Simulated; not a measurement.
**Quick settings and what they miss: TePdI₂ (P-1, 8 atoms in the cell)**

Self-consistent single point.

```yaml
crystal:
  lattice:
    - [4.10085, 0.00000, 0.00000]
    - [-0.14342, 7.12714, 0.00000]
    - [-0.69725, -3.03211, 9.72730]
  atoms:
    - { symbol: Te, position: [0.21183, 0.35834, 0.86860] }
    - { symbol: Te, position: [0.78817, 0.64166, 0.13140] }
    - { symbol: Pd, position: [0.24972, 0.74304, 0.98391] }
    - { symbol: Pd, position: [0.75028, 0.25696, 0.01609] }
    - { symbol: I, position: [0.29391, 0.12692, 0.16677] }
    - { symbol: I, position: [0.70609, 0.87308, 0.83323] }
    - { symbol: I, position: [0.28047, 0.67153, 0.37451] }
    - { symbol: I, position: [0.71953, 0.32847, 0.62549] }
```

Level of theory: PBEsol, harder PAW files (source: dft) made with PBE (plane waves).

Base settings: basis.ecutwfc = 640 eV; kpoints.mp_grid.grid = 4 3 2; hamiltonian.xc = pbesol; hamiltonian.pseudopotentials = {kind: paw, source: dft}; scf.occupations.method = fermi_dirac; scf.occupations.width = 0.02 eV.

Tight run (finer mesh or higher cutoff; not a proven limit): basis.ecutwfc: 640 eV → 895 eV; kpoints.mp_grid.grid: 4 3 2 → 6 5 3; scf.convergence.dr2_threshold: default (1e-07 eV) → 1e-09 eV. It gave gap on the k-point mesh 0.46 eV; pressure -2.65 GPa; largest force (vector length) 0.378 eV/Å.

Quick runs, as changes from the base:
- A: the base itself
- B: basis.ecutwfc: 640 eV → 320 eV; kpoints.mp_grid.grid: 4 3 2 → 2 2 2; scf.occupations.method: fermi_dirac → methfessel_paxton; scf.occupations.width: 0.02 eV → 0.5 eV; kpoints.mp_grid.shift: default → 0.5 0.5 0.5; scf.convergence.dr2_threshold: default (1e-07 eV) → 0.001 eV
- C: kpoints.mp_grid.grid: 4 3 2 → 4 4 4; scf.occupations.method: fermi_dirac → gaussian; scf.occupations.width: 0.02 eV → 0.136 eV
- D: basis.ecutwfc: 640 eV → 385 eV; kpoints.mp_grid.grid: 4 3 2 → 3 3 3; hamiltonian.xc: pbesol → lda; scf.occupations.method: fermi_dirac → gaussian; scf.occupations.width: 0.02 eV → 0.2 eV; kpoints.mp_grid.shift: default → 0.5 0.5 0.5 [LDA (PW92)]

Energies are extrapolated to zero smearing width, which holds to low order in the width alone.

Dashes: time of B, D, under 30 s; energy of D, another energy zero.

† marks runs with another functional, U, potentials or spin treatment: their distance from the tight run is not a convergence error alone.

The count of work is k-points × plane waves × bands × iterations; it is no time. Core times come from one kind of shared machine and are given to one figure; runs under 30 s give none.

Pressures in the table are the program's without its Pulay estimate, at a fixed set of plane waves; the tight run's value above holds the estimate.

The starting cell comes from a database of computed structures (which also holds hypothetical and non-ambient phases and stackings), without a prior relaxation at this level. Its lattice was rescaled by a random factor within 2.5 % of one. Spin-orbit coupling is off.

| run | energy less tight (meV/atom) | pressure less tight (GPa) | largest miss in a force vector (eV/Å) | count of work / tight | core time / tight (rough) |
|---|---|---|---|---|---|
| A | -7.6 | -0.08 | 0.045 | 0.14 | 0.2 |
| B | 4908.2 | -114.44 | 0.368 | 0.0082 | – |
| C | -7.9 | -0.09 | 0.047 | 0.41 | 0.4 |
| D† | – | -32.12 | 0.247 | 0.068 | – |

Among the runs at the tight run's level, the energy misses run from 7.6 to 4908.2 meV/atom.

Left out of this page: 1 run of the series stopped by limits of time or memory; 1 run of the series outside the window shown, repeating another row's setting, or not comparable.

Keys are those of the program.
